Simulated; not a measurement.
Starting geometry of a relaxation of a model of amorphous Hf37O74 on monolayer 1H MoS2 (0001), as an ab initio quench left it, thermal displacements included (the thermostat lags, so the frame can be far hotter than the set 300 K). It is a model cell: composition and starting density were chosen by hand.

```yaml
crystal:
  lattice:
    - [9.55400, 0.00000, 0.00000]
    - [0.00000, 11.03200, 0.00000]
    - [0.00000, 0.00000, 21.53684]
  atoms:
    - { symbol: Mo, position: [0.00000, 0.16670, 0.08650] }
    - { symbol: Mo, position: [0.16663, 0.41670, 0.08650] }
    - { symbol: Mo, position: [0.00000, 0.66670, 0.08650] }
    - { symbol: Mo, position: [0.16663, 0.91670, 0.08650] }
    - { symbol: Mo, position: [0.33337, 0.16670, 0.08650] }
    - { symbol: Mo, position: [0.50000, 0.41670, 0.08650] }
    - { symbol: Mo, position: [0.33337, 0.66670, 0.08650] }
    - { symbol: Mo, position: [0.50000, 0.91670, 0.08650] }
    - { symbol: Mo, position: [0.66663, 0.16670, 0.08650] }
    - { symbol: Mo, position: [0.83337, 0.41670, 0.08650] }
    - { symbol: Mo, position: [0.66663, 0.66670, 0.08650] }
    - { symbol: Mo, position: [0.83337, 0.91670, 0.08650] }
    - { symbol: S, position: [0.16663, 0.08330, 0.01393] }
    - { symbol: S, position: [0.00000, 0.33330, 0.01393] }
    - { symbol: S, position: [0.16663, 0.58330, 0.01393] }
    - { symbol: S, position: [0.00000, 0.83330, 0.01393] }
    - { symbol: S, position: [0.50000, 0.08330, 0.01393] }
    - { symbol: S, position: [0.33337, 0.33330, 0.01393] }
    - { symbol: S, position: [0.50000, 0.58330, 0.01393] }
    - { symbol: S, position: [0.33337, 0.83330, 0.01393] }
    - { symbol: S, position: [0.83337, 0.08330, 0.01393] }
    - { symbol: S, position: [0.66663, 0.33330, 0.01393] }
    - { symbol: S, position: [0.83337, 0.58330, 0.01393] }
    - { symbol: S, position: [0.66663, 0.83330, 0.01393] }
    - { symbol: S, position: [0.16663, 0.08330, 0.15903] }
    - { symbol: S, position: [0.00000, 0.33330, 0.15903] }
    - { symbol: S, position: [0.16663, 0.58330, 0.15903] }
    - { symbol: S, position: [0.00000, 0.83330, 0.15903] }
    - { symbol: S, position: [0.50000, 0.08330, 0.15903] }
    - { symbol: S, position: [0.33337, 0.33330, 0.15903] }
    - { symbol: S, position: [0.50000, 0.58330, 0.15903] }
    - { symbol: S, position: [0.33337, 0.83330, 0.15903] }
    - { symbol: S, position: [0.83337, 0.08330, 0.15903] }
    - { symbol: S, position: [0.66663, 0.33330, 0.15903] }
    - { symbol: S, position: [0.83337, 0.58330, 0.15903] }
    - { symbol: S, position: [0.66663, 0.83330, 0.15903] }
    - { symbol: Hf, position: [0.08593, 0.84553, 0.83643] }
    - { symbol: Hf, position: [0.19411, 0.08012, 0.51004] }
    - { symbol: Hf, position: [0.69413, 0.85027, 0.84018] }
    - { symbol: Hf, position: [0.70421, 0.43620, 0.53518] }
    - { symbol: Hf, position: [0.86140, 0.59084, 0.41975] }
    - { symbol: Hf, position: [0.82886, 0.04965, 0.31719] }
    - { symbol: Hf, position: [0.50284, 0.25384, 0.71450] }
    - { symbol: Hf, position: [0.08030, 0.54094, 0.56949] }
    - { symbol: Hf, position: [0.81861, 0.63850, 0.65205] }
    - { symbol: Hf, position: [0.99712, 0.30274, 0.41736] }
    - { symbol: Hf, position: [0.52808, 0.88521, 0.33352] }
    - { symbol: Hf, position: [0.71158, 0.27511, 0.83203] }
    - { symbol: Hf, position: [0.88916, 0.55183, 0.82133] }
    - { symbol: Hf, position: [0.20166, 0.05626, 0.32983] }
    - { symbol: Hf, position: [0.93553, 0.20480, 0.59116] }
    - { symbol: Hf, position: [0.52346, 0.54784, 0.32300] }
    - { symbol: Hf, position: [0.21433, 0.56093, 0.79468] }
    - { symbol: Hf, position: [0.57419, 0.58330, 0.78410] }
    - { symbol: Hf, position: [0.37344, 0.04261, 0.85196] }
    - { symbol: Hf, position: [0.25134, 0.72450, 0.27589] }
    - { symbol: Hf, position: [0.67963, 0.95763, 0.68051] }
    - { symbol: Hf, position: [0.36553, 0.85657, 0.58072] }
    - { symbol: Hf, position: [0.50012, 0.22622, 0.28834] }
    - { symbol: Hf, position: [0.19683, 0.56857, 0.39719] }
    - { symbol: Hf, position: [0.01337, 0.88495, 0.61486] }
    - { symbol: Hf, position: [0.06779, 0.27197, 0.86291] }
    - { symbol: Hf, position: [0.42434, 0.53414, 0.62158] }
    - { symbol: Hf, position: [0.53039, 0.17663, 0.56617] }
    - { symbol: Hf, position: [0.92782, 0.09586, 0.75917] }
    - { symbol: Hf, position: [0.40337, 0.36235, 0.45307] }
    - { symbol: Hf, position: [0.63934, 0.14230, 0.42544] }
    - { symbol: Hf, position: [0.38559, 0.35314, 0.85101] }
    - { symbol: Hf, position: [0.15781, 0.33226, 0.69136] }
    - { symbol: Hf, position: [0.48501, 0.66151, 0.48222] }
    - { symbol: Hf, position: [0.36210, 0.81276, 0.72753] }
    - { symbol: Hf, position: [0.72330, 0.85649, 0.47343] }
    - { symbol: Hf, position: [0.10161, 0.80863, 0.44331] }
    - { symbol: O, position: [0.71000, 0.91143, 0.28629] }
    - { symbol: O, position: [0.61020, 0.39902, 0.77314] }
    - { symbol: O, position: [0.31646, 0.15031, 0.26957] }
    - { symbol: O, position: [0.97999, 0.21503, 0.68408] }
    - { symbol: O, position: [0.35658, 0.66981, 0.57247] }
    - { symbol: O, position: [0.02519, 0.69008, 0.62486] }
    - { symbol: O, position: [0.71715, 0.18563, 0.75052] }
    - { symbol: O, position: [0.46818, 0.19259, 0.80732] }
    - { symbol: O, position: [0.57058, 0.78900, 0.41021] }
    - { symbol: O, position: [0.55784, 0.95229, 0.88237] }
    - { symbol: O, position: [0.41548, 0.60191, 0.70950] }
    - { symbol: O, position: [0.01859, 0.48807, 0.37665] }
    - { symbol: O, position: [0.82748, 0.20366, 0.38944] }
    - { symbol: O, position: [0.87565, 0.39939, 0.86827] }
    - { symbol: O, position: [0.37501, 0.02951, 0.55726] }
    - { symbol: O, position: [0.46360, 0.71806, 0.28908] }
    - { symbol: O, position: [0.88893, 0.85162, 0.86983] }
    - { symbol: O, position: [0.50616, 0.28537, 0.38237] }
    - { symbol: O, position: [0.74456, 0.26622, 0.58235] }
    - { symbol: O, position: [0.73314, 0.95597, 0.76871] }
    - { symbol: O, position: [0.04480, 0.35134, 0.59714] }
    - { symbol: O, position: [0.29092, 0.71106, 0.44252] }
    - { symbol: O, position: [0.51139, 0.40349, 0.27564] }
    - { symbol: O, position: [0.74171, 0.98133, 0.40246] }
    - { symbol: O, position: [0.49685, 0.05948, 0.36829] }
    - { symbol: O, position: [0.15401, 0.99269, 0.42789] }
    - { symbol: O, position: [0.12924, 0.73132, 0.35207] }
    - { symbol: O, position: [0.71561, 0.60130, 0.35391] }
    - { symbol: O, position: [0.22817, 0.84838, 0.65287] }
    - { symbol: O, position: [0.63460, 0.05553, 0.51013] }
    - { symbol: O, position: [0.64720, 0.56445, 0.61236] }
    - { symbol: O, position: [0.04920, 0.48660, 0.75237] }
    - { symbol: O, position: [0.17661, 0.43479, 0.86558] }
    - { symbol: O, position: [0.89507, 0.78692, 0.42159] }
    - { symbol: O, position: [0.70377, 0.62519, 0.48489] }
    - { symbol: O, position: [0.54787, 0.81962, 0.52639] }
    - { symbol: O, position: [0.30870, 0.20836, 0.67904] }
    - { symbol: O, position: [0.71185, 0.64791, 0.84573] }
    - { symbol: O, position: [0.20570, 0.95306, 0.88376] }
    - { symbol: O, position: [0.09911, 0.20361, 0.78100] }
    - { symbol: O, position: [0.00950, 0.01599, 0.29205] }
    - { symbol: O, position: [0.07341, 0.06136, 0.58070] }
    - { symbol: O, position: [0.44344, 0.52623, 0.40774] }
    - { symbol: O, position: [0.30631, 0.89792, 0.30662] }
    - { symbol: O, position: [0.88405, 0.51299, 0.57976] }
    - { symbol: O, position: [0.56537, 0.10946, 0.65688] }
    - { symbol: O, position: [0.23997, 0.73738, 0.79393] }
    - { symbol: O, position: [0.04515, 0.20815, 0.49061] }
    - { symbol: O, position: [0.50070, 0.87180, 0.65443] }
    - { symbol: O, position: [0.68919, 0.16224, 0.28078] }
    - { symbol: O, position: [0.34940, 0.97631, 0.76492] }
    - { symbol: O, position: [0.25903, 0.20778, 0.88870] }
    - { symbol: O, position: [0.81877, 0.81087, 0.66585] }
    - { symbol: O, position: [0.50171, 0.35159, 0.62553] }
    - { symbol: O, position: [0.60597, 0.28392, 0.49074] }
    - { symbol: O, position: [0.22959, 0.48174, 0.63317] }
    - { symbol: O, position: [0.56518, 0.31450, 0.89691] }
    - { symbol: O, position: [0.04555, 0.65022, 0.84836] }
    - { symbol: O, position: [0.26397, 0.54756, 0.30471] }
    - { symbol: O, position: [0.48594, 0.48295, 0.52092] }
    - { symbol: O, position: [0.03732, 0.93774, 0.76160] }
    - { symbol: O, position: [0.78026, 0.58212, 0.74016] }
    - { symbol: O, position: [0.31858, 0.39490, 0.75999] }
    - { symbol: O, position: [0.12682, 0.21486, 0.36784] }
    - { symbol: O, position: [0.54789, 0.77191, 0.77197] }
    - { symbol: O, position: [0.34244, 0.22451, 0.51035] }
    - { symbol: O, position: [0.41174, 0.55239, 0.84589] }
    - { symbol: O, position: [0.20414, 0.41477, 0.45210] }
    - { symbol: O, position: [0.87650, 0.02329, 0.65357] }
    - { symbol: O, position: [0.84093, 0.42026, 0.45919] }
    - { symbol: O, position: [0.16765, 0.87229, 0.53254] }
    - { symbol: O, position: [0.88623, 0.16044, 0.85617] }
    - { symbol: O, position: [0.89004, 0.86090, 0.53805] }
    - { symbol: O, position: [0.05005, 0.62303, 0.48366] }
```

Method: PBE, scalar-relativistic without spin-orbit coupling (plane waves to 420 eV, PAW). Sampling: the zone centre alone; Fermi-Dirac width 0.05 eV; no spin polarisation. The cell is held.

Neighbours within Mo-Mo 3.04 Å, Mo-S 2.67 Å, Mo-Hf 3.19 Å, Mo-O 2.42 Å, S-S 2.46 Å, S-Hf 2.83 Å, S-O 2.05 Å, Hf-Hf 3.34 Å, Hf-O 2.76 Å, O-O 1.58 Å count as bonded. Two atoms, neither of them O, that share two anions don't count as bonded, nor two that share one unless they lie closer than Mo-Mo 2.95 Å, Mo-S 2.60 Å, Mo-Hf 3.10 Å, S-S 2.25 Å, S-Hf 2.75 Å, Hf-Hf 3.25 Å.

**Question.** What does the relaxation do?

**Answer.** The energy falls by 50 meV/atom in 14 steps, and the largest force component goes from 4.01 to 0.011 eV/Å. The calculation finished and met its thresholds. Stress components of up to 2.1 GPa stay. Mean coordination at one set of cut-offs (metal atoms count anions alone where O, N, F or Cl are present; crystal and film together): S 3.00 to 3.00, Hf 5.89 to 5.97, O 2.95 to 2.99.

**Question.** How do the atoms move (Å, apart from the cell's own change and a common shift)?

**Answer.** 
| atom | dx | dy | dz |
|---|---|---|---|
| O137 | 0.76 | 0.27 | 0.77 |
| O141 | -0.15 | 0.30 | 0.56 |
| O114 | 0.28 | 0.41 | 0.37 |
| Hf50 | 0.25 | 0.27 | 0.39 |
| O126 | -0.12 | 0.04 | -0.51 |
| O146 | 0.16 | 0.28 | -0.33 |
| O108 | -0.19 | -0.40 | -0.11 |
| Hf56 | -0.03 | 0.34 | 0.28 |
| O123 | -0.13 | 0.13 | 0.40 |
| O132 | 0.09 | 0.39 | 0.17 |
| O101 | -0.05 | -0.38 | -0.14 |
| O87 | -0.13 | -0.08 | -0.38 |
| O96 | -0.07 | 0.35 | -0.19 |
| Hf59 | -0.04 | 0.40 | 0.00 |
| O120 | -0.27 | 0.05 | -0.29 |
| Hf73 | -0.30 | 0.07 | 0.24 |
| O76 | 0.03 | 0.30 | 0.23 |
| O98 | -0.24 | -0.02 | 0.28 |
| O79 | -0.07 | -0.09 | -0.35 |
| O121 | -0.23 | -0.16 | 0.23 |
| O107 | -0.31 | -0.17 | 0.00 |
| O138 | -0.21 | 0.07 | 0.27 |
| Hf67 | -0.01 | 0.22 | -0.23 |
| O77 | -0.14 | 0.28 | 0.02 |
| Hf44 | 0.02 | -0.27 | -0.14 |
| O115 | 0.16 | -0.05 | 0.26 |
| O117 | 0.12 | 0.22 | 0.17 |
| O135 | -0.14 | 0.13 | -0.23 |
| O113 | -0.11 | 0.27 | -0.02 |
| O94 | 0.26 | -0.13 | -0.02 |
| Hf49 | -0.10 | 0.02 | -0.27 |
| Hf65 | -0.14 | 0.20 | -0.17 |
| Hf66 | -0.24 | -0.12 | 0.10 |
| O100 | -0.17 | 0.18 | 0.15 |
| O116 | -0.29 | -0.01 | 0.03 |
| O103 | 0.13 | 0.03 | -0.25 |
| O143 | 0.11 | -0.09 | 0.24 |
| O139 | -0.04 | 0.01 | 0.27 |
| O134 | -0.15 | 0.22 | 0.01 |
| O118 | -0.08 | -0.22 | 0.11 |
| Hf52 | -0.12 | 0.22 | 0.06 |
| O104 | -0.10 | 0.17 | -0.17 |
| O128 | -0.22 | 0.04 | -0.13 |
| O83 | -0.17 | 0.18 | -0.06 |
| O84 | 0.13 | 0.20 | -0.06 |
| Hf37 | -0.23 | 0.06 | -0.08 |
| Hf72 | -0.04 | 0.24 | 0.00 |
| O88 | 0.16 | -0.11 | -0.15 |
| O90 | -0.15 | 0.18 | 0.04 |
| O127 | 0.20 | 0.06 | 0.11 |
| S22 | 0.18 | -0.15 | 0.01 |
| S28 | 0.17 | -0.16 | 0.02 |
| O97 | -0.08 | 0.07 | -0.20 |
| Hf47 | 0.12 | 0.14 | 0.13 |
| S36 | 0.14 | -0.17 | -0.02 |
| Hf45 | -0.02 | -0.06 | -0.21 |
| O133 | -0.19 | -0.08 | 0.08 |
| S23 | 0.16 | -0.15 | -0.02 |
| O92 | 0.00 | -0.13 | -0.17 |
| O89 | 0.04 | 0.21 | 0.06 |
| O145 | -0.13 | 0.01 | -0.17 |
| S14 | 0.15 | -0.16 | -0.01 |
| S30 | 0.16 | -0.13 | -0.04 |
| O74 | -0.08 | 0.16 | -0.12 |
| O147 | -0.13 | 0.09 | -0.15 |
| Mo6 | 0.16 | -0.14 | -0.04 |
| S31 | 0.16 | -0.13 | -0.07 |
| O136 | -0.18 | 0.12 | 0.00 |
| Hf46 | 0.03 | 0.04 | 0.21 |
| Mo11 | 0.15 | -0.14 | -0.05 |
| Hf54 | -0.19 | 0.10 | -0.03 |
| Mo1 | 0.15 | -0.15 | 0.01 |
| S21 | 0.14 | -0.15 | 0.02 |
| Mo12 | 0.14 | -0.16 | 0.02 |
| Mo9 | 0.15 | -0.15 | 0.01 |
| Mo7 | 0.14 | -0.15 | -0.04 |
| Mo10 | 0.15 | -0.14 | 0.00 |
| Mo8 | 0.14 | -0.15 | 0.02 |
| O142 | -0.12 | 0.16 | -0.05 |
| S17 | 0.15 | -0.14 | 0.02 |
| Mo3 | 0.15 | -0.15 | -0.01 |
| S33 | 0.15 | -0.14 | 0.02 |
| S19 | 0.14 | -0.14 | -0.05 |
| S25 | 0.15 | -0.14 | 0.00 |
| S26 | 0.15 | -0.14 | 0.00 |
| Mo2 | 0.15 | -0.14 | -0.01 |
| O86 | 0.20 | -0.02 | -0.01 |
| Mo5 | 0.14 | -0.15 | -0.01 |
| S15 | 0.14 | -0.14 | -0.02 |
| S13 | 0.13 | -0.15 | 0.00 |
| Hf64 | 0.03 | -0.14 | -0.14 |
| O131 | -0.18 | 0.03 | -0.06 |
| Hf41 | -0.17 | -0.09 | -0.04 |
| Mo4 | 0.13 | -0.14 | -0.01 |
| S27 | 0.15 | -0.13 | -0.01 |
| S20 | 0.15 | -0.13 | 0.00 |
| S18 | 0.14 | -0.13 | -0.01 |
| S32 | 0.10 | -0.17 | -0.01 |
| O75 | -0.17 | 0.06 | 0.08 |
| S16 | 0.13 | -0.14 | 0.00 |
| S35 | 0.14 | -0.13 | -0.02 |
| S34 | 0.14 | -0.13 | -0.02 |
| S29 | 0.13 | -0.13 | 0.00 |
| O91 | -0.10 | 0.13 | -0.09 |
| S24 | 0.14 | -0.12 | -0.01 |
| Hf53 | -0.13 | 0.00 | 0.13 |
| O110 | -0.02 | 0.17 | 0.03 |
| O95 | -0.07 | 0.08 | 0.14 |
| Hf48 | -0.17 | 0.00 | 0.02 |
| O105 | -0.10 | 0.09 | -0.11 |
| O119 | 0.02 | -0.03 | -0.16 |
| Hf62 | -0.16 | -0.02 | 0.03 |
| O106 | -0.11 | -0.09 | 0.07 |
| Hf60 | -0.07 | 0.07 | 0.12 |
| O112 | -0.02 | -0.13 | -0.09 |
| Hf39 | -0.15 | 0.06 | 0.01 |
| Hf43 | 0.01 | -0.07 | -0.14 |
| O81 | -0.07 | 0.08 | -0.10 |
| O85 | -0.06 | -0.13 | 0.03 |
| Hf61 | 0.01 | -0.07 | -0.13 |
| O129 | -0.05 | 0.13 | 0.04 |
| O130 | -0.12 | 0.08 | 0.02 |
| Hf40 | -0.09 | -0.05 | 0.10 |
| O78 | 0.05 | -0.02 | -0.13 |
| O109 | 0.11 | -0.07 | 0.04 |
| Hf71 | -0.06 | 0.12 | -0.01 |
| O125 | -0.07 | -0.05 | -0.10 |
| O122 | 0.01 | -0.13 | 0.04 |
| Hf51 | 0.03 | -0.10 | 0.08 |
| O140 | -0.11 | -0.04 | -0.05 |
| Hf55 | -0.10 | 0.03 | -0.07 |
| O93 | -0.02 | -0.05 | -0.11 |
| O80 | -0.05 | 0.09 | -0.06 |
| Hf57 | 0.04 | -0.05 | -0.10 |
| Hf69 | -0.07 | 0.07 | 0.03 |
| Hf68 | -0.09 | -0.03 | -0.05 |
| Hf63 | 0.05 | -0.07 | 0.06 |
| O99 | 0.04 | -0.05 | 0.07 |
| O124 | 0.03 | 0.08 | -0.01 |
| Hf70 | -0.08 | -0.03 | 0.03 |
| O102 | -0.08 | 0.02 | 0.00 |
| O111 | -0.01 | 0.07 | -0.04 |
| Hf58 | 0.03 | -0.07 | 0.03 |
| O144 | 0.03 | -0.01 | 0.07 |
| Hf38 | 0.03 | -0.01 | 0.07 |
| Hf42 | 0.01 | 0.04 | -0.04 |
| O82 | -0.01 | -0.04 | 0.02 |
